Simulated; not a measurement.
Be on the Si site (Be_Si) in 3C silicon carbide: one set of geometries, relaxed with PBE, evaluated (PAW, plane waves to 420 eV, 500 eV under r2SCAN) with PBE, r2SCAN.

Details: 64-site cell; 2×2×2 shifted k-points; start: the Si site; charged states image-corrected; corrections pass 1 eV, so highly charged states may be off by several tenths; flagged in the runs: a doubtful potential alignment.

| quantity | PBE | r2SCAN |
|---|---|---|
| host gap (eV) | 1.37 | 1.72 |
| ε(−1/−2) above the VBM (eV) | 0.74 | 0.80 |
| largest moment on one atom at charge −1 (μB) | 0.15 | 0.18 |

PBE narrows the gap by 0.35 eV against r2SCAN, and puts the ε(−1/−2) level 0.06 eV closer to the valence-band maximum.

The program is a quantum-chemistry and plane-wave code.
